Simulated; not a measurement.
Migration barriers of dopant-vacancy pairs in metallic hosts: PBE bands (plane waves to 420 eV, PAW, climbing-image NEB) beside the CHGNet universal potential on its own band (it has no charge state). Forward barriers of single hops from the lowest site run, static nuclei, no finite-size correction. The rows are a random draw from the bands that converged and passed our checks of state and shape. Saddle orders were checked for a part of the study's bands only and are not shown. Vacancies start on their lattice site; split forms were not set up. Spin-orbit coupling is left out.

| Defect | Route | Hop (Å), direction in the unit cell | End over start, densest mesh run (eV) | Cell and PBE mesh | CHGNet k-points | PBE (eV) | CHGNet (eV) |
|---|---|---|---|---|---|---|---|
| Ru-vacancy pair (Ru on Ag, Ag vacant) in fcc Ag, charge 0 | Ru changes places with the vacancy (Ru-vacancy distance between ideal sites 2.93 Å throughout) | 3.01 along (0.00, 0.51, 0.51) | 0.00 | 32 sites, 2×2×2 shifted | none | 1.20 | ___ |
| Ta-vacancy pair (Ta on W, W vacant) in bcc W, charge 0 | a nearby W jumps into the vacancy (Ta-vacancy distance between ideal sites 2.76 → 4.50 Å) | 2.69 along (-0.49, 0.49, -0.48) | 0.04 | 36 sites, 2×2×3 shifted | none | 1.57 | 0.84 |
| Rh-vacancy pair (Rh on Ru, Ru vacant) in hcp Ru, charge 0 | Rh changes places with the vacancy (Rh-vacancy distance between ideal sites 2.66 Å throughout) | 2.59 along (-0.64, -0.32, 0.49) | 0.00 | 36 sites, 2×2×2 shifted along c | none | 2.12 | 0.69 |
| Zr-vacancy pair (Zr on W, W vacant) in bcc W, charge 0 | Zr changes places with the vacancy (Zr-vacancy distance between ideal sites 2.76 Å throughout) | 2.33 along (0.42, 0.42, 0.42) | 0.00 | 36 sites, 2×2×3 shifted | none | 0.71 | ___ |
| Al-vacancy pair (Al on W, W vacant) in bcc W, charge 0 | Al changes places with the vacancy (Al-vacancy distance between ideal sites 2.76 Å throughout) | 2.41 along (0.44, 0.44, 0.44) | 0.00 | 36 sites, 2×2×3 shifted | none | 0.60 | 0.49 |
| Sc-vacancy pair (Sc on Cu, Cu vacant) in fcc Cu, charge 0 | Sc changes places with the vacancy (Sc-vacancy distance between ideal sites 2.57 Å throughout) | 1.93 along (0.00, 0.38, 0.38) | 0.00 | 32 sites, 2×2×2 shifted | none | 0.31 | 0.21 |
| Ti-vacancy pair (Ti on Al, Al vacant) in fcc Al, charge 0 | a nearby Al jumps into the vacancy (Ti-vacancy distance between ideal sites 4.04 → 4.95 Å) | 2.78 along (0.49, 0.00, -0.49) | 0.21 | 32 sites, 4×4×4 shifted | none | 0.71 | 0.21 |
| Pt-vacancy pair (Pt on Ru, Ru vacant) in hcp Ru, charge 0 | Pt changes places with the vacancy (Pt-vacancy distance between ideal sites 2.66 Å throughout) | 2.54 along (-0.63, -0.32, 0.48) | 0.00 | 36 sites, 2×2×2 shifted along c | none | 2.06 | 0.65 |

### Question
What belongs in the gaps?

### Answer

- Ru-vacancy pair (Ru on Ag, Ag vacant) in fcc Ag, charge 0, CHGNet (eV): 1.07
- Zr-vacancy pair (Zr on W, W vacant) in bcc W, charge 0, CHGNet (eV): 0.39
